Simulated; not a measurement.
## Response to strain in Rb

The reference is Rb in the bcc (W type) structure (space group Im-3m, No. 229; a = 5.5713 Å; relaxed with 0.1 eV smearing). Axes: x, y, z lie along the cube axes.

Strains are applied to the cell and any free atomic positions relax; under biaxial strain the out-of-plane vector relaxes too.

The values are results of PBEsol/PAW, without spin-orbit coupling, not measurements.

Notes on the quantities. in-plane stress: mean in-plane stress (compression positive). Rb is very soft: entries of 0.0 GPa are stresses below 0.05 GPa in size, not zero.

| case | in-plane stress | out-of-plane strain |
|---|---|---|
| biaxial strain −2.50 %, plane normal [001], relaxed out of plane | 0.0 GPa | +4.87 % |
| biaxial strain −1.50 %, plane normal [001], relaxed out of plane | 0.0 GPa | +2.78 % |
| biaxial strain −1.00 %, plane normal [001], relaxed out of plane | 0.0 GPa | +1.76 % |
| biaxial strain +0.50 %, plane normal [001], relaxed out of plane | 0.0 GPa | -0.82 % |
| biaxial strain +1.00 %, plane normal [001], relaxed out of plane | 0.0 GPa | -1.64 % |
| biaxial strain +1.50 %, plane normal [001], relaxed out of plane | 0.0 GPa | -2.34 % |
| biaxial strain +2.00 %, plane normal [001], relaxed out of plane | 0.0 GPa | -3.04 % |
| biaxial strain +2.50 %, plane normal [001], relaxed out of plane | 0.0 GPa | -3.69 % |
| biaxial strain +3.00 %, plane normal [001], relaxed out of plane | -0.06 GPa | … |

Q: What belongs in the blank?

A: 
- biaxial strain +3.00 %, plane normal [001], relaxed out of plane, out-of-plane strain: -4.30 %

Stability against distortions was not tested. The final runs are not spin-polarised.
